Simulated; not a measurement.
Perfect supercell of Sb2Se3 (Pnma). These are PBE-D3(BJ), PAW (plane waves to 420 eV) values and carry that method's errors.

The input as run:

Input:
```yaml
crystal:
  lattice:
    - [11.6681383, 0.0, 0.0]
    - [0.0, 3.98973797, 0.0]
    - [0.0, 0.0, 11.35947014]
  atoms:
    - { symbol: Sb, position: [0.01965, 0.25, 0.3294716] }
    - { symbol: Sb, position: [0.1511462, 0.75, 0.0399375] }
    - { symbol: Sb, position: [0.3488538, 0.25, 0.5399375] }
    - { symbol: Sb, position: [0.48035, 0.75, 0.8294716] }
    - { symbol: Sb, position: [0.51965, 0.25, 0.1705284] }
    - { symbol: Sb, position: [0.6511462, 0.75, 0.4600625] }
    - { symbol: Sb, position: [0.8488538, 0.25, 0.9600625] }
    - { symbol: Sb, position: [0.98035, 0.75, 0.6705284] }
    - { symbol: Se, position: [0.0560547, 0.25, 0.8676732] }
    - { symbol: Se, position: [0.128744, 0.75, 0.4466861] }
    - { symbol: Se, position: [0.2158396, 0.25, 0.1985185] }
    - { symbol: Se, position: [0.2841604, 0.75, 0.6985185] }
    - { symbol: Se, position: [0.371256, 0.25, 0.9466861] }
    - { symbol: Se, position: [0.4439453, 0.75, 0.3676732] }
    - { symbol: Se, position: [0.5560547, 0.25, 0.6323268] }
    - { symbol: Se, position: [0.628744, 0.75, 0.0533139] }
    - { symbol: Se, position: [0.7158396, 0.25, 0.3014815] }
    - { symbol: Se, position: [0.7841604, 0.75, 0.8014815] }
    - { symbol: Se, position: [0.871256, 0.25, 0.5533139] }
    - { symbol: Se, position: [0.9439453, 0.75, 0.1323268] }
  supercell: [1, 3, 1]
basis:
  ecutwfc: 420
  ecutrho_ratio: 4
  xc_grid: 2
kpoints:
  mp_grid: { grid: [2, 2, 2], shift: [0.5, 0.5, 0.5] }
hamiltonian:
  xc: pbe
  dispersion: d3bj
  pseudopotentials: { kind: paw }
scf:
  n_extra_bands: 37
  occupations: { method: fermi_dirac, width: 0.01 }
checkpoint:
  read: host.run
  write: host.mesh.run
  write_every: 1000
  write_wavefunctions: false
output:
  forces: true
  eigenvalues: true
  eigenstates:
    kpoints:
      - [0.0, 0.0, 0.0]
    e_range: [-1.8, 1.8]
    localisation: true
```

Output (later SCF tables left out, long numbers rounded):

```
WARN dft: RAYON_NUM_THREADS=16 ignored (pool sized by the plan → 16); use --threads N
Pseudopotentials: kind: paw
Pseudopotential: Sb, paw, valence charge 15
Pseudopotential: Se, paw, valence charge 16
Functional definition: PBE
Crystal: 60 atoms, lattice volume = 1586.446 Å³
Basis set: ecut = 420 eV, 30971 PW (Γ), exchange–correlation on 160×162×160 points (8 copies of the dense FFT grid, shifted against one another)
Bands: 505, of which v1, the nominal top of the filled ones, is band 468 counted from 1 (467 counted from 0)
Symmetry: 24 space group operations
Space group: Pnma (ITA 62), of the structure as read, at distance tolerance 1.2e-4 Å
k-points: 1 of 8
Initial density: read from a saved state, or passed on in memory by an earlier SCF of this step, an earlier step, the calling program or the single point that …
Stability of the state it starts from, as read at its close in the unpolarized treatment …
Initial wavefunctions: pseudopotential atomic-orbital guess
Eigensolver: davidson
Functional: x = pbe(κ = 0.804, μ = 0.219515), c = pbe(β = 0.066725)
iter 1 solved again at ethr=8.55e-8 eV; its pass at ethr=3.10e-3 eV (dr2=8.00e-4 eV) is discarded
SCF iter   1: F=—  HF=-352553.337930 eV  |F-HF|=—  |Δ(HF+E_count)|=         —  Δρ=7.16e-7  dr2=1.19e-8  ethr=8.55e-8  ⟨swp⟩=4.0  Hψ=3551  notcnv=0
all-band conjugate gradients solve this SCF's bands
preconditioner: auto → Resta (q_TF=auto, 2.499 Å⁻¹)
SCF iter   2: F=—  HF=-352553.337821 eV  |F-HF|=—  |Δ(HF+E_count)|=   1.09e-4  Δρ=4.44e-7  dr2=5.67e-9  ethr=1.27e-12  ⟨swp⟩=7.0  Hψ=2326  notcnv=0
SCF iter   3: F=-352553.337821 eV  HF=-352553.337821 eV  |F-HF|=2.97e-9  |Δ(HF+E_count)|=   3.32e-9  Δρ=2.80e-7  dr2=2.66e-9  ethr=1.00e-12  ⟨swp⟩=1.0  Hψ=1037  notcnv=0
SCF 1 converged in 3 iterations: F = -352553.337821 eV  dr2 = 2.66e-9
NSCF: frozen V_eff on 1 k-points
SCF converged after 3 iterations
Stability not checked: this state was not tested for a lower state beside it, because too few of the mixer's solves of this state at the end of the SCF gave a …
Free energy (F): -352553.337821 eV
Harris-Foulkes:  -352553.337821 eV  (|F-HF|=2.97e-9)
Internal energy: -352553.337821 eV  (E = F + TS)
E sigma→0 (E₀):  -352553.337821 eV
Fermi energy:    9.304777 eV
--- Per-component energies (eV) ---
  E_band       = -17606.995384
  E_kinetic    = 9218.331202
  E_local      = -125363.421724  (includes V_loc(G=0)·N_el)
  E_nonlocal   = -12768.096532
  E_hartree    = 60539.768415
  E_xc         = -7079.865235
  E_vxc        = -5848.979335  (∫ρ·V_xc dr)
  E_paw        = -178581.360279  (= ΣΔE_a)
  E_vpaw       = -3924.339384  (= ΣTr[D̂ρ^β])
  E_aug_tail   = -0.021362  (compensation charges beyond the density's cutoff)
  E_ewald      = -98494.302088
  E_disp       = -24.370218  (pairwise vdW)
  E_smearing   = -0.000000  (= −TS)
  E_closure    = 0.000000  (closes the sum)
  Σ components = -352553.337821   (vs F -352553.337821, Δ=0.00e0)
  [band-id]    e_kinetic+e_local+e_nonlocal+2·e_hartree+e_vxc+e_vpaw+e_augmentation_tail = -17606.990305   (vs E_band -17606.995384, Δ=5.08e-3)
--- Forces (eV/Å), atoms counted from 1 ---
  atom   1  Sb    -0.00063464    -0.00000000     0.00179970
  atom   2  Sb    -0.00005278     0.00000000     0.00017153
  atom   3  Sb     0.00005278     0.00000000     0.00017153
  atom   4  Sb     0.00063464    -0.00000000     0.00179970
  atom   5  Sb    -0.00063464     0.00000000    -0.00179970
  atom   6  Sb    -0.00005278    -0.00000000    -0.00017153
  atom   7  Sb     0.00005278    -0.00000000    -0.00017153
  atom   8  Sb     0.00063464     0.00000000    -0.00179970
  atom   9  Se    -0.00213492    -0.00000000    -0.00074933
  atom  10  Se    -0.00014848    -0.00000000     0.00164281
  atom  11  Se    -0.00055684    -0.00000000    -0.00077355
  atom  12  Se     0.00055684    -0.00000000    -0.00077355
  atom  13  Se     0.00014848    -0.00000000     0.00164281
  atom  14  Se     0.00213492     0.00000000    -0.00074933
  atom  15  Se    -0.00213492    -0.00000000     0.00074933
  atom  16  Se    -0.00014848     0.00000000    -0.00164281
  atom  17  Se    -0.00055684     0.00000000     0.00077355
  atom  18  Se     0.00055684     0.00000000     0.00077355
  atom  19  Se     0.00014848     0.00000000    -0.00164281
  atom  20  Se     0.00213492     0.00000000     0.00074933
  atom  21  Sb    -0.00063464    -0.00000000     0.00179970
  atom  22  Sb    -0.00005278     0.00000000     0.00017153
  atom  23  Sb     0.00005278     0.00000000     0.00017153
  atom  24  Sb     0.00063464    -0.00000000     0.00179970
  atom  25  Sb    -0.00063464     0.00000000    -0.00179970
  atom  26  Sb    -0.00005278    -0.00000000    -0.00017153
  atom  27  Sb     0.00005278    -0.00000000    -0.00017153
  atom  28  Sb     0.00063464     0.00000000    -0.00179970
  atom  29  Se    -0.00213492     0.00000000    -0.00074933
  atom  30  Se    -0.00014848    -0.00000000     0.00164281
  atom  31  Se    -0.00055684    -0.00000000    -0.00077355
  atom  32  Se     0.00055684    -0.00000000    -0.00077355
  atom  33  Se     0.00014848    -0.00000000     0.00164281
  atom  34  Se     0.00213492     0.00000000    -0.00074933
  atom  35  Se    -0.00213492    -0.00000000     0.00074933
  atom  36  Se    -0.00014848     0.00000000    -0.00164281
  atom  37  Se    -0.00055684     0.00000000     0.00077355
  atom  38  Se     0.00055684     0.00000000     0.00077355
  atom  39  Se     0.00014848     0.00000000    -0.00164281
  atom  40  Se     0.00213492    -0.00000000     0.00074933
  atom  41  Sb    -0.00063464    -0.00000000     0.00179970
  atom  42  Sb    -0.00005278     0.00000000     0.00017153
  atom  43  Sb     0.00005278     0.00000000     0.00017153
  atom  44  Sb     0.00063464    -0.00000000     0.00179970
  atom  45  Sb    -0.00063464     0.00000000    -0.00179970
  atom  46  Sb    -0.00005278    -0.00000000    -0.00017153
  atom  47  Sb     0.00005278    -0.00000000    -0.00017153
  atom  48  Sb     0.00063464     0.00000000    -0.00179970
  atom  49  Se    -0.00213492    -0.00000000    -0.00074933
  atom  50  Se    -0.00014848    -0.00000000     0.00164281
  atom  51  Se    -0.00055684    -0.00000000    -0.00077355
  atom  52  Se     0.00055684    -0.00000000    -0.00077355
  atom  53  Se     0.00014848    -0.00000000     0.00164281
  atom  54  Se     0.00213492     0.00000000    -0.00074933
  atom  55  Se    -0.00213492    -0.00000000     0.00074933
  atom  56  Se    -0.00014848     0.00000000    -0.00164281
  atom  57  Se    -0.00055684     0.00000000     0.00077355
  atom  58  Se     0.00055684     0.00000000     0.00077355
  atom  59  Se     0.00014848     0.00000000    -0.00164281
  atom  60  Se     0.00213492     0.00000000     0.00074933
  max |Σ_I F_I| component: 2.47e-17 eV/Å
--- Band table (eV) ---
  k-point 0: bands = [bands 457 to 478 of 505] ["8.2157", "8.2599", "8.2773", "8.3877", "8.3901", "8.4100", "8.4743", "8.5163", "8.5458", "8.6177", "8.6556", "8.7465", "9.8630", "9.9547", "10.1252", "10.1851", "10.2502", "10.2649", "10.3139", "10.4000", "10.5638", "10.5743"]
```
